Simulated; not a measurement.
System: antifluorite K₂Te. Method: r²SCAN+SOC (plane waves, PAW).

Numerical settings: plane-wave cutoff 560 eV, 8×8×8 k mesh, Fermi–Dirac smearing 0.01 eV, PAW data made under PBE.

A third-order Birch–Murnaghan fit to the energies gives V0 = 45.671 Å³/atom, B0 = 14.2 GPa, B′ = 4.4.

```csv
V (Å³/atom),P (GPa)
42.930,(withheld)
43.844,0.634
44.757,0.300
45.671,0.000
46.584,-0.269
47.497,-0.510
48.411,(withheld)
```

### Question
Estimate the withheld pressures from this fit; the answers are the runs' own values.

### Answer

- 42.930, P (GPa): 1.006
- 48.411, P (GPa): -0.726

The formula P = (3/2) B0 (x^(7/3) − x^(5/3)) [1 + (3/4)(B′ − 4)(x^(2/3) − 1)] with x = V0/V meets the computed pressures within 0.01 GPa when these rounded values are put in.

Note: the relaxation could not lower the start's symmetry, so the cell can be a saddle point above a distorted one.

Static lattice: no zero-point or thermal effects.

The program is a quantum-chemistry and plane-wave code.
